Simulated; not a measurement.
Lattice thermal conductivity (direction average) of zinc blende AlSb from a three-phonon Boltzmann calculation with natural isotopes, r2SCAN; third-order constants from a 54-atom supercell out to 5.7 Å, harmonic mesh 6×6×6, k mesh 6×6×6, scattering mesh 15×15×15. Dynamical quadrupoles are not included in the interpolation of the phonons between the solved wave vectors. Spin-orbit coupling is not included. Unless called populations, κ holds the coherence term between modes besides the Boltzmann populations.

```tsv
T (K)	κ (W/m/K)
200	155
250	132
300	115
400	92.2
500	76.9
600	66.0
800	?
1000	42.2
```

Question: Fit a power law y = A x^b to κ (y) against T (x) over the rows shown, predict the withheld row, and say how far to trust it.

Answer: With u = ln x and v = ln y, the means are 6.005 and 4.496, Σ(u−ū)(v−v̄) = -1.482 and Σ(u−ū)² = 1.837, so the slope is -0.807 and the intercept 9.340. The largest residual of the fit is 3.5. At x = 800 it predicts 51.8; the computed value is 51.5, so the interpolation misses by +0.3 (+0.6 %). The form of the fit is imposed, not derived, and one withheld row is a single test of it.

Computed at 300 K against measurement: lattice thermal conductivity 115 computed, 56 measured W/(m K) (+105 %; Cormac Toher, Corey Oses, Jose J. Plata et al., Physical Review Materials (2017), arXiv:1611.05714).  

The result is for a perfect infinite crystal and omits four-phonon processes.

Whether this phase is the stable one at each condition was not tested.

The PAW data sets were generated under PBE and serve the other functionals too.
